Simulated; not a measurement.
Consider a 30-atom cell of (Al,Ga)2O3 started in the corundum structure, site fractions Al 0.917, Ga 0.083, short-range order -0.09 in the first shell of the mixed sites (0 is random, a negative value favours unlike neighbours), space group P3 at the end, an ordered arrangement that its symmetry holds. Its start:

```xyz
30
Lattice="4.8304 0.0000 0.0000 -2.4152 4.1833 0.0000 0.0000 0.0000 13.1594" Properties=species:S:1:pos:R:3 pbc="T T T"
Al     2.4152     4.1833    11.2142
Ga     2.4152     1.3944     2.4924
Al     0.0000     2.7888     6.8489
Al     2.4152     4.1833     4.6520
Al     2.4152     1.3944     9.0297
Al     0.0000     2.7888     0.2225
Al     2.4152     4.1833     1.9174
Al     2.4152     1.3944     6.3473
Al     0.0000     2.7888    10.7085
Al     2.4152     4.1833     8.5290
Al     2.4152     1.3944    12.9103
Al     0.0000     2.7888     4.1769
O     -1.4790     2.7816     5.4949
O      3.3557    -0.0013     9.8619
O      0.9165     1.3851     1.0588
O      0.7332     4.0733     5.4949
O      0.7362     1.2778     9.8619
O      3.1565     2.6970     1.0588
O      3.8910     1.3922     7.6796
O      1.4754     2.7830    12.0451
O     -0.9686     4.1216     3.3068
O      1.6793     2.6736     7.6796
O     -0.7327     4.0695    12.0451
O      4.1605     1.2836     3.3068
O      1.6754     0.1175     7.6796
O     -0.7427     1.5140    12.0451
O      1.6385     2.9613     3.3068
O      0.7458     1.5116     5.4949
O      3.1537     2.9068     9.8619
O      3.1727     0.1012     1.0588
```

The mixing enthalpy is taken against the end members in the corundum type (which need not be the stable form of Ga2O3), relaxed in the same cell and mesh.

Values marked by level come from PBE (plane waves to 420 eV, PAW); HSE06 (plane waves to 420 eV, PAW). Geometries and values that name no level are of the first. Spin–orbit coupling is left out; PBE gaps are too small against experiment. Its k-point mesh 5×5×2, Fermi–Dirac width 0.01 eV. HSE06 ran on meshes of its own (4×4×1); its edges and gaps are taken over the mesh and over extra points off it, mostly where PBE has its edges.

```csv
end member,weight,volume per atom (Å³),PBE gap (eV)
Al2O3,0.917,8.76,5.85
Ga2O3,0.083,10.05,2.42
```

### Question
Predict the alloy's volume, bond lengths, mixing enthalpy and gap.

### Answer
* **volume per atom**: 8.87 Å³
* **Al–O bonds**: 1.935 Å on average, from 1.863 to 2.008 (66)
* **Ga–O bonds**: 2.005 Å on average, from 1.925 to 2.085 (6)
* **mixing enthalpy per site of the mixed sublattice**: 9 meV
* **departure of the mean lattice parameter from Vegard's line**: under 0.15 %, inside the noise of the relaxations
* **PBE gap over the mesh and listed points off it**: 5.26 eV
* **HSE06 gap (4×4×1 mesh)**: 7.10 eV
